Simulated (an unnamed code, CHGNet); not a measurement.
For CsGeI3 (R3m, No. 160, 5 atoms in the cell; start COD 4123710), the machine-learned potential CHGNet 0.3.0 (trained on PBE and PBE+U data) gives:

```
Quantity               Result
-------------------  --------
lattice constant a    8.549 Å
lattice parameter c  12.387 Å
```

What does r²SCAN+rVV10 (plane waves, PAW; the unnamed code) give for the same quantities?


- lattice constant a: 8.323 Å (drops by 2.6 %)
- lattice parameter c: 10.544 Å (drops by 15 %)

Changes are worked out from the printed values.

Unless a cell is named, each level is at its own relaxed cell (CHGNet 0.3.0 52.27, r²SCAN+rVV10 42.17 Å³/atom).

Caveats: the relaxation could not lower the start's symmetry, so the cell can be a saddle point above a distorted one (CHGNet 0.3.0). The unnamed code's density-functional and Hartree–Fock values are scalar-relativistic unless marked +SOC, with PAW data made under PBE.
